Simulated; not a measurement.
Start from Fe in the bcc (W type) structure (space group Im-3m, No. 229; a = 2.832 Å; ferromagnetic).

(Cell as relaxed with PBE.)

Levels (PAW): PBE (420 eV, without spin-orbit coupling); PBEsol (420 eV, no SOC).

Each level relaxes its own structure.

| quantity | PBE | PBEsol |
|---|---|---|
| volume per atom | 11.35 Å³ | … |
| lattice parameter a | 5.351 bohr | … |
| band gap | zero | … |
| magnetic state | ferromagnetic | … |
| largest site moment | 2.22 μB | … |

Problem. Given the PBE results, estimate those of PBEsol.

Solution. 
- volume per atom, PBEsol: 10.82 Å³
- lattice parameter a, PBEsol: 5.267 bohr
- band gap, PBEsol: zero
- magnetic state, PBEsol: ferromagnetic
- largest site moment, PBEsol: 2.12 μB

PBE's volume per atom lies 0.53 Å³ above PBEsol's (4.9 %); PBE's lattice parameter a lies 0.0848 bohr above PBEsol's (1.6 %); PBE's largest site moment lies 0.10 μB above PBEsol's; the two agree on the band gap and magnetic state. Neither level is exact; PBEsol is the comparison here, not a measurement.

The magnetic state is the one reached from the starting moments; the real material's order can differ, and small cells can't hold many antiferromagnetic ones. Whether these cells are dynamically stable was not tested.
